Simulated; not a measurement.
**What biaxial strain +1.00 %, plane normal [001], relaxed out of plane does to HgSe**

The parent structure is HgSe in the zinc blende structure (space group F-43m, No. 216; a = 6.133 Å). Axes: x, y, z lie along the cube axes.

It is then changed as follows: tensile biaxial strain of 1.00 % in the plane normal to [001], as in epitaxy on a mismatched substrate; the out-of-plane cell vector and the atoms relax.

The values are results of PBEsol (plane waves to 420 eV, PAW, spin-orbit coupling left out), not measurements. k-mesh 9×9×9 (Γ-centred); smearing 0.05 eV (Fermi–Dirac).

The volume per atom goes up by 0.133 Å³, from 28.83 Å³ to 28.97 Å³ and the shortest interatomic distance increases by 0.004 Å, from 2.656 Å to 2.660 Å. The energy goes up by 0.7 meV/atom and the pressure (mean of the normal stresses, compression positive) goes from zero to -0.2 GPa. The band gap stays under 0.05 eV (zero in the parent, where the band edges touch at Γ) and the valley order (the lowest conduction-band minima on the path, energy above the VBM, named in the base's zone) is Γ, under 0.05 eV (not resolved from zero, as the k-points on the path are too coarse for band crossings close to Γ); L along [1-1-1] 1.02 eV. The out-of-plane strain is -1.52 % (rough) and the mean in-plane stress (compression positive) is -0.4 GPa (rough).

Cost of the whole job for the changed cell (relaxation, final SCF and bands): about 28 core-seconds (a rough figure).

Without a gap, meshes like the base's 9×9×9 leave anisotropic stresses uncertain by several tenths of a GPa, and small strain energies with them. With Hg present, leaving out spin-orbit coupling can change the band edges. Whether these cells are dynamically stable was not tested. All final runs are without spin polarisation. Gaps under 0.05 eV, about the width of the smearing, are given as zero. The zero gap of unstrained HgSe is a property of the material, a semimetal with inverted bands: the s-like level at Γ lies below the p-like ones.

The program is an electronic-structure code.
